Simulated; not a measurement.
# Gaps and masses across 12 crystals of space group Fm-3m

All by PBEsol, rigid bands run with an electronic-structure code; geometry: cell and atoms relaxed with PBEsol.

```tsv
Crystal	volume per atom (Å³)	band gap	electron conductivity mass	E_g(mₑ/m* − 1)
MgSe	20.2	1.78 eV	0.29 mₑ	-
BaO	20.7	1.84 eV	0.50 mₑ	-
CaSe	25.3	1.88 eV	0.38 mₑ	-
LiH	7.9	2.73 eV	0.28 mₑ	-
MgS	17.4	2.73 eV	0.35 mₑ	-
NaH	13.8	3.61 eV	0.47 mₑ	-
RbBr	40.1	4.23 eV	0.37 mₑ	7.1 eV
LiBr	19.8	4.98 eV	0.35 mₑ	9.2 eV
NaCl	22.0	5.01 eV	0.40 mₑ	7.6 eV
KCl	30.4	5.10 eV	0.45 mₑ	6.4 eV
LiCl	16.2	6.35 eV	0.48 mₑ	7.0 eV
LiF	8.0	9.05 eV	0.90 mₑ	-
```

The last column is given only where the electrons sit in one nearly round valley (density-of-states mass close to the conductivity mass). LiF, whose minimum is also a single valley at Γ, is left out because its mass is close to that of a free electron.

Task: Does the electron mass follow the gap, and the gap the size of the cell?

Result: The mass follows the gap weakly at most (rank correlation 0.47), and the gap follows the volume per atom weakly at most (-0.13). Rows with one valley and with several are mixed here. Lightest electrons: LiH (Fm-3m); heaviest: LiF (Fm-3m).

Task: Two-band k·p theory gives mₑ/m* = 1 + E_P/E_g for a minimum at Γ. Does one E_P serve the rows of the last column?

Result: The column has a median of 7.1 eV and runs from 6.4 to 9.2 eV. So one E_P describes these five halides fairly well, but not LiF, whose heavy electrons would need a far smaller one. The rule holds for a direct gap between s-like and p-like states; remote bands and masses at 300 K (above the band-edge mass in narrow gaps) make the implied E_P low.

Masses are for dilute carriers at 300 K, harmonic means over directions unless an axis is named. Spin-orbit coupling is left out.

Formula and space group known from diffraction (Crystallography Open Database), not checked to be the room-temperature form: CaSe (Fm-3m), RbBr (Fm-3m).
